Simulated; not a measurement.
Start of a relaxation of BeTe/ZnSe zinc blende (001) superlattice Be7Zn5Se6Te6 on Ge, with like interfaces:

```yaml
crystal:
  lattice:
    - [4.07765, 0.00000, 0.00000]
    - [0.00000, 4.07765, 0.00000]
    - [0.00000, 0.00000, 33.85895]
  atoms:
    - { symbol: Be, position: [0.00000, 0.00000, 0.00000] }
    - { symbol: Te, position: [0.50000, 0.00000, 0.04121] }
    - { symbol: Be, position: [0.50000, 0.50000, 0.08241] }
    - { symbol: Te, position: [0.00000, 0.50000, 0.12362] }
    - { symbol: Be, position: [0.00000, 0.00000, 0.16483] }
    - { symbol: Te, position: [0.50000, 0.00000, 0.20604] }
    - { symbol: Be, position: [0.50000, 0.50000, 0.24724] }
    - { symbol: Te, position: [0.00000, 0.50000, 0.28845] }
    - { symbol: Be, position: [0.00000, 0.00000, 0.32966] }
    - { symbol: Te, position: [0.50000, 0.00000, 0.37086] }
    - { symbol: Be, position: [0.50000, 0.50000, 0.41207] }
    - { symbol: Te, position: [0.00000, 0.50000, 0.45328] }
    - { symbol: Be, position: [0.00000, 0.00000, 0.49449] }
    - { symbol: Se, position: [0.50000, 0.00000, 0.53619] }
    - { symbol: Zn, position: [0.50000, 0.50000, 0.57840] }
    - { symbol: Se, position: [0.00000, 0.50000, 0.62061] }
    - { symbol: Zn, position: [0.00000, 0.00000, 0.66282] }
    - { symbol: Se, position: [0.50000, 0.00000, 0.70503] }
    - { symbol: Zn, position: [0.50000, 0.50000, 0.74724] }
    - { symbol: Se, position: [0.00000, 0.50000, 0.78945] }
    - { symbol: Zn, position: [0.00000, 0.00000, 0.83166] }
    - { symbol: Se, position: [0.50000, 0.00000, 0.87387] }
    - { symbol: Zn, position: [0.50000, 0.50000, 0.91608] }
    - { symbol: Se, position: [0.00000, 0.50000, 0.95829] }
```

These are PBE (plane waves to 420 eV, PAW) values and carry that method's errors. Spin–orbit coupling is left out. Its k-point mesh 6×6×1, Fermi–Dirac width 0.01 eV.

Held fixed: cell quantities a, b, angles; free forces relaxed under 0.02 eV/Å.

Task: What does it relax into, and how much energy is released?

Result: The energy falls by 0.266 eV, and the end has space group P-4m2, which the start had and the run cannot lower.

```yaml
crystal:
  lattice:
    - [4.07765, 0.00000, 0.00000]
    - [0.00000, 4.07765, 0.00000]
    - [0.00000, 0.00000, 33.32803]
  atoms:
    - { symbol: Be, position: [0.00000, 0.00000, 0.99609] }
    - { symbol: Te, position: [0.50000, 0.00000, 0.03797] }
    - { symbol: Be, position: [0.50000, 0.50000, 0.07976] }
    - { symbol: Te, position: [0.00000, 0.50000, 0.12170] }
    - { symbol: Be, position: [0.00000, 0.00000, 0.16357] }
    - { symbol: Te, position: [0.50000, 0.00000, 0.20541] }
    - { symbol: Be, position: [0.50000, 0.50000, 0.24724] }
    - { symbol: Te, position: [0.00000, 0.50000, 0.28907] }
    - { symbol: Be, position: [0.00000, 0.00000, 0.33092] }
    - { symbol: Te, position: [0.50000, 0.00000, 0.37279] }
    - { symbol: Be, position: [0.50000, 0.50000, 0.41473] }
    - { symbol: Te, position: [0.00000, 0.50000, 0.45651] }
    - { symbol: Be, position: [0.00000, 0.00000, 0.49840] }
    - { symbol: Se, position: [0.50000, 0.00000, 0.53323] }
    - { symbol: Zn, position: [0.50000, 0.50000, 0.57644] }
    - { symbol: Se, position: [0.00000, 0.50000, 0.61912] }
    - { symbol: Zn, position: [0.00000, 0.00000, 0.66183] }
    - { symbol: Se, position: [0.50000, 0.00000, 0.70453] }
    - { symbol: Zn, position: [0.50000, 0.50000, 0.74724] }
    - { symbol: Se, position: [0.00000, 0.50000, 0.78996] }
    - { symbol: Zn, position: [0.00000, 0.00000, 0.83265] }
    - { symbol: Se, position: [0.50000, 0.00000, 0.87537] }
    - { symbol: Zn, position: [0.50000, 0.50000, 0.91804] }
    - { symbol: Se, position: [0.00000, 0.50000, 0.96125] }
```
